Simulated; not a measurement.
Point defect N on the O site + N on the O site (second shell) + O vacancy in monoclinic HfO2

Level of theory: PBE, PAW (plane waves to 420 eV). Details: 96-site cell; 2×2×2 shifted k-points; start: the O(2,4-fold) site; O(2,4-fold) 2.59 Å away; O(1,3-fold) 2.55 Å away; no spin–orbit coupling; not converged in cell size; relaxed from one start, so a lower configuration may exist; flagged in the runs: a host whose relaxation on this sampling wasn't shown to rest.

Neighbours after relaxation, in Å: of the emptied site: N 2.19, Hf 2.27, Hf 2.31, Hf 2.32, O 2.42; of the N atom: Hf 2.06, Hf 2.12, Hf 2.23, Hf 2.31; of the N atom: Hf 2.07, Hf 2.10, Hf 2.15, Hf 2.17, O 2.57.

Formation energies E_f are those of the neutral cell. Chemical conditions: Hf-rich (Δμ(O) = -5.19 eV, Δμ(N) = -3.31 eV, bounded by rock-salt HfN; only phases computed here count, gases as isolated molecules at 0 K). Reference phases: N: N2 molecule in a box, O: O2 molecule in a box.

The name describes the start; the neighbours show where the atoms ended.

| charge | moment (μB) | point group | largest move off a lattice site (Å) | E_f, Hf-rich (eV) |
|---|---|---|---|---|
| 0 | not spin-polarised | C1 | 0.37 | 2.69 |

Point groups are those of the whole cell at tolerances of 0.03 and 0.1 Å ("near" where only the looser one holds); none is given for unsettled states.

Flagged in the runs: a host whose relaxation on this sampling wasn't shown to rest.

All states together cost about 80 core-minutes (a rough figure).
